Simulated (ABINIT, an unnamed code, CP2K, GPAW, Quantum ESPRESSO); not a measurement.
**LaTe (Fm-3m, 2 atoms in the cell) computed with different codes at matched settings**

Self-consistent single point.

```
CELL_PARAMETERS angstrom
      0.00000     3.24713     3.24713
      3.24713     0.00000     3.24713
      3.24713     3.24713     0.00000
ATOMIC_POSITIONS crystal
  La 0.00000 0.00000 0.00000
  Te 0.50000 0.50000 0.50000
```

All programs got the same cell, k-point mesh and kind of occupations (in the unnamed code's words: kpoints.mp_grid.grid = 9 9 9; scf.occupations.method = fermi_dirac; scf.occupations.width = 0.136 eV); potentials, basis and cutoffs are each program's usual ones.

```json
[
 {"code": "CP2K", "model": "LDA (Pade form), GPW, DZVP-MOLOPT-SR-GTH basis, GTH-PADE potentials (GTH_POTENTIALS)", "pressure (GPa)": "-3.41", "k-points": "365", "cutoff": "grid 500 Ry"},
 {"code": "ABINIT", "model": "LDA (PW92), PAW (JTH v2.0 LDA PAW)", "pressure (GPa)": "-3.78", "k-points": "35", "cutoff": "26 Ha"},
 {"code": "Quantum ESPRESSO", "model": "LDA (PZ), GBRV 1.5 ultrasoft (LDA) pseudopotentials", "pressure (GPa)": "-3.90", "k-points": "35", "cutoff": "40 Ry"},
 {"code": "GPAW", "model": "LDA (Perdew-Wang 92), GPAW PAW datasets LDA (gpaw-data 1.0.1)", "pressure (GPa)": "-3.89", "k-points": "35", "cutoff": "850 eV"},
 {"code": "unnamed code", "model": "LDA (PW92), PAW files made with PBE", "pressure (GPa)": "-3.80", "k-points": "35", "cutoff": "default"}
]
```

The spread over the programs that give each value: pressure within 0.49 GPa.

The starting cell comes from a database of computed structures (which also holds hypothetical and non-ambient phases and stackings), without a prior relaxation at this level. On the unnamed code's run: Spin-orbit coupling is off. In the base run, with a pressure of about -4 GPa the cell is away from its equilibrium volume at this level.

### Question
Why do the programs differ, and what cannot be compared?

### Answer
Differences of this kind can come from the potentials, where these differ, and from what each basis and cutoff leave unconverged. The valence holds different numbers of electrons (CP2K 17, ABINIT 17, Quantum ESPRESSO 17, GPAW 17, the unnamed code 27). The zero of total energies and Fermi levels follows the potentials and each program's conventions, so they are not compared here. CP2K uses small atom-centred bases, whose incompleteness enters pressures, forces and empty levels differently from a plane-wave cutoff. The unnamed code's pressure is given at a fixed set of plane waves, as the other plane-wave codes print theirs. The same LDA comes in different parametrisations, which differ slightly. The programs reduce the same mesh by symmetry to different extents, which changes the work and not the result.

Left out of this page: Elk and FLEUR (not drawn, or without a comparable value).

Keys are those of the unnamed code.
